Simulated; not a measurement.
Energy of ZrSi2 in a hypothetical fluorite structure (space group No. 225) less that of ZrSi2 (space group No. 63), by level of theory

No measured value is used here.

```
level (code)         value (meV/atom)
-------------------  ----------------
PBE                      872
PBEsol                   932
PBE-D3(BJ)               969
```

Each level is taken at its own relaxed cell. The program's density-functional and Hartree–Fock values are scalar-relativistic unless marked +SOC, with PAW data made under PBE.

The program is a first-principles code.
